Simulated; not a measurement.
The reference is TiAl (space group P4/mmm, No. 123; a = 2.8241 Å, c = 4.0748 Å; relaxed with 0.1 eV smearing). Axes: x, y, z lie along a, b, c of the conventional cell.

Level of theory: PBE, PAW, 420 eV (spin-orbit coupling left out).

Before the change:

```
Property   Result
--------  -------
Pressure  0.0 GPa
```

The change: a pure shear with ε_xz = ε_zx = 0.0171, atoms relaxed at fixed cell.

Problem. How does this affect the energy relative to the base and pressure?

Solution. The energy grows by 6.6 meV/atom; the pressure (mean of the normal stresses, compression positive) goes from zero to 0.2 GPa.

The cells carry an imposed strain or load. Stability against distortions was not tested. The final runs are not spin-polarised.
